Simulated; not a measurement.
# A computed series for Pb: response to strain

The parent structure is Pb in the fcc (Cu type) structure (space group Fm-3m, No. 225; a = 5.0400 Å; relaxed with 0.1 eV smearing). Axes: x, y, z lie along the cube axes.

Strains are applied to the cell and any free atomic positions relax.

Calculations: PBE (PAW; 420 eV plane waves; no spin-orbit coupling).

Notes on the quantities. energy relative to the base: free energy F.

```csv
uniaxial strain ε_zz (%),energy relative to the base (meV/atom)
-3,4.5
-2.5,3.1
-2,2.0
-1.5,1.1
-1,?
-0.5,0.1
0,0.0
```

Task: Fit ΔE = Aε² + Bε³ (ε in %) to the rows shown and predict the withheld row.

Result: Least squares on the printed values gives A = 0.486 and B = -0.0046 meV/atom (largest residual 0.0 meV/atom); this predicts 0.5 meV/atom, and the run gives 0.5 meV/atom, in agreement.

Whether these cells are dynamically stable was not tested.
